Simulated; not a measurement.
**Migration barriers: Zn vacancy in ZnF2 (P4_2/mnm), charge state -2**

System: Zn vacancy in ZnF2 (P4_2/mnm) (charge state -2). Level of theory: PBE, PAW (plane waves to 420 eV).

Cell of 72 host sites held at the relaxed PBE lattice; the Γ point alone; Fermi-Dirac width 0.01 eV, spin-restricted; finite-size errors left in. Static, classical nuclei. The charge state is imposed; whether it is stable for some Fermi level was not computed. Forms of the defect that were not tried may lie lower.

Barriers: single points on a 2×2×2 k-point mesh shifted by half a step at the bands' geometries.

```
Route                                       Start site over the lowest site run (eV)  Hop (Å)  Forward barrier (eV)  Backward barrier (eV)                                    Neighbours at the start             Neighbours at the saddle                        Saddle order  Forward, on the band's own sampling (eV)
------------------------------------------  ----------------------------------------  -------  --------------------  ---------------------  ---------------------------------------------------------  -----------------------------------  ----------------------------------  ----------------------------------------
a nearby Zn atom hops onto the vacant site                                      0.00     3.01                  0.88                   0.88                    2 F at 1.96, 2 F at 2.11, 2 F at 2.13 Å  2 F at 1.84, F at 1.94, F at 2.30 Å  not checked, on a symmetry element                                      0.89
a nearby Zn atom hops onto the vacant site                                      0.00     3.67                  0.99                   0.99  F at 1.94, F at 2.05, 2 F at 2.08, F at 2.11, F at 2.13 Å    F at 1.78, F at 1.92, F at 1.93 Å                         not checked                                      0.99
```

Paths come from CI-NEB runs. Of the routes that converged and passed our checks, the lowest saddle point lies 0.88 eV above the lowest of the sites run (a nearby Zn atom hops onto the vacant site); other sites, such as split forms, and other routes may lie lower. A band can be held on a symmetry element, so unchecked saddle points there may be too high.

The whole set of runs took around 1.1 core-hours (rough).
